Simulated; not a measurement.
Substrate model: beta-cristobalite SiO2(100) with geminal silanols, 2x2 cell, lowest Si atoms H-capped and held; cell 10.3 x 10.3 Å; in-plane lattice constant set by hand; about 5 Å thick over its heavy atoms, 20 atoms held. These are PBE-D3(BJ) (plane waves to 420 eV, PAW) values and carry that method's errors. Sampling: 1x1x1 k points. The slab states were run without spin polarisation. A thicker slab, a larger cell or a denser mesh can move such energies by a tenth of an eV or more. Energies are static: no zero-point or thermal part. Relaxed states are local minima reached from one prepared geometry each.

End state of this step: AlCl3, bound to one O-H group, takes the H of a neighbouring group, which it binds too. Atoms near the product:

```
atom     x (Å)  y (Å)  z (Å)
------  ------  -----  -----
Si(1)   -0.178  5.586  5.712
O(14)   -0.257  4.229  4.817
O(40)    0.746  5.290  7.017
H(41)   -0.462  4.392  8.172
O(42)   -1.667  6.142  6.062
H(43)   -2.192  5.683  6.741
O(48)   -4.586  5.470  7.090
H(49)   -5.004  4.900  7.768
Al(a0)   2.281  5.811  7.612
Cl(a1)   2.276  7.760  8.480
Cl(a2)   3.304  4.319  8.729
Cl(a3)  -1.585  3.971  8.704
```

Problem. What energy does it take to move HCl into the gas, one a cell, with the surface relaxed behind it, and what are its closest contacts before it leaves?

Solution. 0.30 eV. Hydrogen-bond contacts: H(41)...O(40) 1.90 Å.

Here AlCl3 is the monomer. The cristobalite slab is an idealised model of a hydroxylated silica surface, not a relaxed bulk phase.
